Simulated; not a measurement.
**TaAs, alloy series**

Take TaAs (space group I4_1md, No. 109) as the base.

```
TaAs
1.0
   -1.73153     1.73153     5.86650
    1.73153    -1.73153     5.86650
    1.73153     1.73153    -5.86650
Ta As
2 2
Cartesian
  0.00000   0.00000  11.72265
  0.00000   1.73153   2.92290
  0.00000   0.00000   4.89128
  1.73153   0.00000   1.95803
```

The other end (x = 1) is TaBi (space group I4_1md, No. 109; a hypothetical phase, not in the database extracts checked): 23.23 Å³/atom, gap zero; this end may not be an ambient phase.

Bi replaces a fraction x of As; each row is one arrangement (x, atoms in the cell, starting space group or random), fully relaxed.

The values are results of PBE, without spin-orbit coupling, not measurements.

| Bi fraction x | volume per atom (Å³/atom) |
|---|---|
| 0 | 17.589 |
| 0.25 (Pmm2, 8 atoms) | 19.005 |
| 0.5 (Imm2, 4 atoms) | 20.456 |
| 0.5 (Pc, 8 atoms) | 20.483 |
| 0.75 (Cm, 8 atoms) | ? |
| 1 | 23.232 |

Task: Fit V(x) = (1 − x) V(0) + x V(1) − b x(1 − x) with the ends held (b = 0 is Vegard's rule) to the rows shown and predict the withheld row.

Result: Least squares on the printed values gives b = -0.19 Å³/atom, against 21.821 Å³/atom from the straight line alone (largest residual 0.030 Å³/atom); this predicts 21.857 Å³/atom, and the run gives 21.877 Å³/atom, 0.020 higher.

These are small ordered cells, not random alloys; other orderings at the same x differ. Spin-orbit coupling, missing from the scalar runs, can matter with Bi and Ta. No phonon test of stability was made. The final runs are not spin-polarised. A zero or small gap of Ta4BiAs3, TaAs, Ta2BiAs and Ta4Bi3As can be the functional's error rather than a property of the material.
